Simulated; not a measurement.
Consider the energy of one form of AlN over another. The value is E(A) − E(B), in meV per atom.

A: AlN (rock salt, Fm-3m), 2 atoms in the cell; this is a cell whose start was taken from, or built on, an entry of a structure database, and that this text hasn't matched to a measured one, k-point mesh 14×14×14 on the run's own vectors.
```yaml
crystal:
  lattice:
    - [0.00000, 2.03526, 2.03526]
    - [2.03526, 0.00000, 2.03526]
    - [2.03526, 2.03526, 0.00000]
  atoms:
    - { symbol: Al, position: [0.50000, 0.50000, 0.50000] }
    - { symbol: N, position: [0.00000, 0.00000, 0.00000] }
```

B: AlN (wurtzite, P6₃mc), 4 atoms in the cell, k-point mesh 12×12×8 on the run's own vectors.
```
AlN
1.0
    3.13021     0.00000     0.00000
   -1.56511     2.71084     0.00000
    0.00000     0.00000     5.01804
Al N
2 2
Cartesian
  1.56511   0.90361   2.50518
  0.00000   1.80723   5.01420
  1.56511   0.90361   4.41971
  0.00000   1.80723   1.91069
```

All numbers come from an electronic-structure code, plane waves with PAW, the program's default PAW set, cutoff 420 eV, 500 eV for r2SCAN. The structures are at rest with PBE; other levels are single points on them. HSE06 runs on coarser k-point meshes, mended by the PBE difference between the two meshes. Neutral cells; Fermi-Dirac smearing of at most 0.05 eV in the solids, energies taken to zero width. The lattices are those relaxed with PBE, so at other levels the solids can be strained, which adds to the spread. A dispersion term (D3(BJ), or D4 for r2SCAN) was computed beside these levels and is taken off wherever the name lacks it. No zero-point or thermal terms. No phonons were computed, so the higher form may be unstable once its symmetry is let go.

What value does HSE06 give?

146 meV/atom for A less B, so AlN (wurtzite, P6₃mc) (B) lies lower.

List the value at the remaining levels and say how far they part.


```tsv
Functional	value (meV/atom)	less HSE06
r2SCAN	169	23
```

The levels shown span 23 meV/atom, from HSE06 (146) to r2SCAN (169).
